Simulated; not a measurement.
Take CdTe in the zinc blende structure (space group F-43m, No. 216; a = 6.558 Å) as the base.

Modification: Zn takes the place of Cd on all its sites; the structure is relaxed again.

Levels (PAW): r2SCAN (500 eV, no SOC); HSE06+SOC (420 eV, noncollinear with spin-orbit coupling).

The geometry is relaxed with r2SCAN.

r2SCAN band gap: 1.79 eV
r2SCAN valence-band top at Γ: 0.00, 0.00, 0.00 eV

Problem. Predict the band gap and valence-band top at Γ from HSE06+SOC.

Solution. The band gap goes up by 0.14 eV (1.79 eV → 1.93 eV); the valence-band top at Γ (three highest Kramers pairs, from the VBM) becomes 0.00, 0.00, -0.98 eV (r2SCAN: 0.00, 0.00, 0.00 eV). The threefold valence maximum splits by Δso ≈ 0.98 eV.

Single points use the geometry relaxed with r2SCAN. The spin-orbit shifts are approximate. With Te present, leaving out spin-orbit coupling can change the band edges. No phonon test of stability was made.
